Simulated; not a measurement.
FeSb2 (space group Pnnm, No. 58; non-magnetic)

```yaml
crystal:
  lattice:
    - [5.77299, 0.00000, 0.00000]
    - [0.00000, 6.42945, 0.00000]
    - [0.00000, 0.00000, 3.11896]
  atoms:
    - { symbol: Fe, position: [0.00000, 0.00000, 0.00000] }
    - { symbol: Fe, position: [0.50000, 0.50000, 0.50000] }
    - { symbol: Sb, position: [0.19098, 0.35355, 0.00000] }
    - { symbol: Sb, position: [0.80902, 0.64645, 0.00000] }
    - { symbol: Sb, position: [0.69098, 0.14645, 0.50000] }
    - { symbol: Sb, position: [0.30902, 0.85355, 0.50000] }
```

Level of theory: PBEsol, no SOC. Γ-centred 8×7×15 mesh, Fermi–Dirac width 0.05 eV.

* **Volume per atom**: 19.29 Å³
* **Density**: 8.59 g/cm³
* **Band gap**: zero
* **Total energy**: -5755.100 eV/atom (σ→0; compares only within this code and set-up)

Spin-orbit coupling, missing from the scalar runs, can matter with Sb. Stability against distortions was not tested. Starting moments died away, wholly or in part, for the base; another magnetic solution may exist. All final runs are without spin polarisation. The zero or small gap of FeSb2 can change with the level of theory.
